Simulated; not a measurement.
Starting geometry of a relaxation of a model of amorphous Ge$_{28}$Se$_{28}$B$_{3}$, as a machine-learned potential (CHGNet) left it. It is a model cell: composition and starting density were chosen by hand, and all elements were melted together.

```
B3Ge28Se28
1.0
   11.33653     0.00000     0.00000
    0.00000    11.33653     0.00000
    0.00000     0.00000    11.33653
Ge Se B
28 28 3
Cartesian
  0.08027   7.32963   3.42831
  3.71480   8.68346   9.47863
  1.59295  10.00289   9.68977
  7.02511   2.92728   4.53408
  9.44206   4.10882   1.41839
  5.73776   4.84354   5.84052
  4.39838  10.56207   8.06157
  5.45259   1.11843   5.22353
  0.50919   6.64282  10.63316
  3.09200   4.66835   8.86066
  6.78261   6.36767   8.98743
  0.68416   2.36584   9.91582
  2.99068   3.29857   4.86875
  9.90672   8.49932   1.86711
  3.01176  11.00730   6.04988
  1.30468   5.89353   5.05391
 10.08670   1.60275   2.05728
  9.97309   1.15176  10.26821
  1.62999   7.62452   6.77020
  9.42806   5.99099   6.32490
  3.67435   2.23303   2.82494
  8.85607   4.87101   9.00342
  5.49490   2.17591   1.12852
  3.24972   5.83330   0.39778
  2.17067   2.58433   0.49247
 10.49201  10.65692   0.77015
  4.05230   9.95398   0.77755
  7.02373   1.20122   8.22848
  7.99840   9.04599   3.32172
  4.20445   3.08284   7.08900
  6.79397   8.65159  10.04731
  8.30052   3.06908  10.62721
  6.87285   4.04879   2.30457
  0.01576   8.35626   8.63332
  5.02786   0.87662   9.82125
  9.44415   6.65939   0.23475
  7.17581   7.09998   6.57613
  0.12777   4.61263   8.92437
  6.40608  10.55386   6.60980
  3.84655   6.87882   7.64022
  0.66909   3.55995   5.37774
  4.98555   7.55008   1.39822
  8.61255   3.59086   6.88680
  9.50510   5.77883   3.87702
  0.13672   9.54084   4.78176
  8.06425   0.06522   0.92509
  9.06786  11.17945   8.50565
  3.59591   9.01411   4.65804
  3.75482   5.54309   4.16412
  5.62940   0.00229   2.95830
  1.27779   0.83777   8.13219
  1.61831   0.95286   2.31643
  8.79212   0.95367   4.11822
  1.06409   4.62503   1.41593
  4.97009   4.54039  10.48402
  1.68014   9.06032   0.78298
  5.09736   8.54679  11.00516
  1.89600   9.29435   5.62072
  7.69810  10.98786   2.91047
```

Level of theory: PBE-D3(BJ), scalar-relativistic without spin-orbit coupling, PAW (unnamed code default set, large-core Se) (plane waves to 420 eV). Sampling: one k-point at (1/4, 1/4, 1/4); Fermi-Dirac width 0.05 eV; collinear spin, started from a total moment of 1 μB (the moments died out). One k-point is coarse where levels lie close to the Fermi energy, as here: forces can move by some tenths of an eV/Å on a denser mesh. The cell may change its volume and shape.

Bonds are counted up to Ge-Ge 2.85 Å, Ge-Se 2.86 Å, Ge-B 2.45 Å, Se-Se 2.76 Å, Se-B 2.45 Å, B-B 2.02 Å.

Problem. What does the relaxation do?

Solution. The energy falls by 104 meV/atom in 78 steps, and the largest force component goes from 1.30 to 0.014 eV/Å. Self-consistency was reached. The volume hardly changes (1456.9 Å³ at the end), but the cell doesn't stay cubic: its vectors become (11.42, -0.71, -0.20), (-0.71, 10.39, 0.27) and (-0.20, 0.27, 12.34) Å, a distortion that so small a periodic model of a glass allows (the energy change holds a step of up to some meV/atom where a fresh plane-wave basis is taken at the new cell). Stress components of up to 0.0 GPa stay. Mean coordination at one set of cut-offs (metal atoms count anions alone where O, N, F or Cl are present): Ge 3.64 to 3.39, Se 2.50 to 2.68, B 4.00 to 4.00.

Problem. Which 12 atoms move most, and how (Å, apart from the cell's own change and a common shift)?

Solution. 
```tsv
atom	dx	dy	dz
Ge17	1.63	0.40	1.22
Se56	-0.98	1.39	-0.48
Ge6	1.05	0.81	-1.03
Ge10	0.10	-1.33	-0.85
Se30	1.26	0.67	-0.65
Ge26	-0.45	0.87	1.14
Se40	-1.21	-0.69	-0.03
Se41	1.19	-0.64	0.14
Ge9	-0.38	0.95	0.86
Se52	0.41	-0.74	1.01
Se54	0.97	-0.75	0.47
Se46	-1.21	-0.29	-0.08
```
